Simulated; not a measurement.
Consider this model of liquid or glassy (it is in mid-quench) Si64. The frame is taken from the quench, at a set temperature of 1377 K (mean kinetic temperature of the ramp that ends there 1410 K), run with the CHGNet potential and a short-range wall. The volume is set by the preparation, not predicted. It is a model cell: composition and starting density were chosen by hand, and all elements were melted together. Levels lie close to the Fermi energy in this frame, and no moments were tried. The stretch lasted under a few ps.

```xyz
64
Lattice="10.9154 0.0000 0.0000 0.0000 10.9154 0.0000 0.0000 0.0000 10.9154" Properties=species:S:1:pos:R:3 pbc="T T T"
Si     3.6747    10.1116     4.9146
Si     2.6005     2.8787     9.5298
Si    10.6236     8.7252     4.5878
Si     0.4351     1.7854     7.8871
Si     7.8770     5.9028     4.9586
Si     8.5488     1.7026     9.9903
Si     3.6274     5.2955     5.0934
Si     9.6000     8.8075     0.6911
Si     4.1002     4.2871     8.5972
Si     6.2461     7.7244    10.4525
Si     8.6848    10.5640     6.4018
Si     5.4540     1.8844     3.5799
Si     8.4644     1.4956     4.4072
Si     8.2048     8.1338     9.3938
Si     6.6645     4.1022     8.8934
Si     6.0953     8.6395     2.1876
Si     6.2201     0.6410     1.0323
Si     6.4788     7.7690     6.0850
Si     0.7310     8.9790     2.3302
Si     1.7481     4.9012     3.4728
Si     5.6445     6.8006     3.7685
Si     3.6619     8.2164     3.6575
Si     0.1869     2.9865     9.9786
Si     2.3105     7.0292     1.8867
Si     7.6575     5.4618     0.9315
Si    10.4970    10.5101     8.0610
Si     4.0100     5.3051     2.2118
Si     0.3628     7.4885     7.9184
Si     2.7456     0.1763     9.5774
Si     9.1670     2.5928     1.5142
Si     1.1338     1.3233     2.2163
Si     9.7762     0.5538     2.3219
Si     6.4214     2.0884    10.1189
Si     1.7378     5.6149     6.8437
Si     4.3540     6.8042     6.7385
Si     3.8678     3.3516     6.3134
Si     8.0510    10.4943     8.5182
Si     6.0902     2.4702     5.7164
Si     5.4949     5.5328    10.0271
Si     8.1672     7.4215     2.5052
Si     5.9108     1.3542     8.0757
Si     8.4443     2.0943     6.9425
Si     8.9623     5.3222     2.9197
Si    10.8287     5.3529     9.4893
Si     1.3074     3.3529     1.2023
Si     3.1509     0.4072     1.0034
Si     2.7243     7.8710     8.6622
Si     6.6074     3.0784     1.7217
Si     1.2628    10.2663     5.4783
Si     4.8069     9.5150     9.2194
Si     4.7190    10.7244     2.7471
Si     0.6874     6.5725     4.8973
Si     1.2002     1.3196     4.5748
Si     8.3001     8.9343     4.4486
Si     6.2200    10.2315     6.2984
Si     9.0384     7.1213     7.2405
Si     1.5438     3.0418     6.1198
Si     8.7242     4.7699     8.1643
Si     8.3610    10.7790     0.6054
Si     9.6814     6.5851     0.0530
Si     4.1236     7.9641     0.8505
Si     3.7749     2.9877     1.2040
Si     1.0641     9.3637     9.7958
Si     4.1649     9.1671     6.8738
```

Method: PBE, scalar-relativistic without spin-orbit coupling (plane waves to 420 eV, PAW). Sampling: one k-point at (1/4, 1/4, 1/4); Fermi-Dirac width 0.1 eV; no spin polarisation. One k-point is coarse where levels lie close to the Fermi energy, as here: forces can move by some tenths of an eV/Å on a denser mesh.

What static pressure (without the ions' kinetic part) does the frame have on this sampling and cutoff?

-1.93 GPa

List the forces that the calculation returns.


```tsv
atom	Fx	Fy	Fz
Si1	-1.00	1.33	-0.78
Si2	-0.33	-1.62	1.03
Si3	1.09	-0.47	-0.64
Si4	-0.03	0.46	-0.17
Si5	-0.31	0.30	0.33
Si6	2.91	-0.67	-0.15
Si7	-0.26	0.77	-0.70
Si8	1.20	-0.30	0.71
Si9	0.22	0.71	-1.46
Si10	-1.07	0.20	0.45
Si11	0.76	0.10	-2.51
Si12	0.56	0.43	-0.79
Si13	-0.05	-0.45	-0.20
Si14	1.36	0.24	-0.73
Si15	0.24	-1.15	-0.71
Si16	-0.46	0.45	-0.26
Si17	-0.40	-0.09	0.08
Si18	0.69	-0.05	-0.14
Si19	-0.48	-0.09	-0.19
Si20	-0.12	0.48	-0.50
Si21	-0.24	-0.51	0.36
Si22	-0.11	-1.10	-0.72
Si23	-0.07	0.57	0.02
Si24	-1.30	0.18	1.17
Si25	-0.68	0.18	-0.40
Si26	1.01	-0.51	-0.30
Si27	0.62	-0.05	0.09
Si28	0.81	-0.39	0.64
Si29	0.63	0.36	-0.06
Si30	-0.80	1.44	-0.22
Si31	0.35	-1.26	0.05
Si32	0.50	-0.64	1.74
Si33	-2.08	1.05	1.12
Si34	-0.15	-0.32	0.01
Si35	-0.10	-0.30	0.73
Si36	0.83	-0.22	0.79
Si37	-0.91	-0.02	2.14
Si38	0.13	0.23	1.07
Si39	-1.02	1.52	1.59
Si40	0.05	1.44	-0.64
Si41	-0.15	-1.00	-1.84
Si42	0.18	0.69	-0.05
Si43	1.05	-1.37	0.18
Si44	0.30	-0.53	-1.49
Si45	-0.25	1.04	-0.01
Si46	-0.29	0.34	0.87
Si47	0.41	-0.02	-0.20
Si48	0.17	-0.23	0.04
Si49	-0.10	-1.52	1.41
Si50	-0.50	0.31	0.30
Si51	-0.04	-0.81	-0.09
Si52	-0.06	-0.26	-0.16
Si53	-0.20	1.53	-1.04
Si54	-0.44	0.04	0.51
Si55	0.31	0.43	0.18
Si56	-1.27	-0.56	-0.46
Si57	-0.45	0.05	0.33
Si58	1.22	0.41	-0.66
Si59	-0.06	0.04	-0.26
Si60	-1.27	-0.10	0.21
Si61	0.38	0.61	-0.65
Si62	0.31	-0.19	-0.24
Si63	-0.87	-0.22	-0.25
Si64	-0.34	-0.92	1.55
```
(forces in eV/Å)
